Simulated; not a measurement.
The parent structure is Pd in the fcc (Cu type) structure (space group Fm-3m, No. 225; a = 3.9453 Å; relaxed with 0.1 eV smearing). Axes: x, y, z lie along the cube axes.

The values are results of PBE (PAW, spin-orbit coupling left out), earlier PAW set, not measurements.

For the base:

Shortest interatomic distance: 2.790 Å
Pressure: 0.0 GPa

Perturbation: biaxial strain −0.52 %, plane normal [001], relaxed out of plane (Cartesian); in-plane vectors clamped, the third vector and the atoms free.

Q: What does the calculation give for the out-of-plane strain after the change?

A: The out-of-plane strain is +0.76 %.

Q: Estimate the effect on the shortest interatomic distance.

A: The shortest interatomic distance decreases by 0.015 Å, from 2.790 Å to 2.775 Å.

Q: What happens to the pressure?

A: The pressure (mean of the normal stresses, compression positive) goes from zero to 0.5 GPa.

Q: Predict the new energy relative to the base.

A: The energy goes up by 0.4 meV/atom.

Stability against distortions was not tested. All final runs are without spin polarisation.
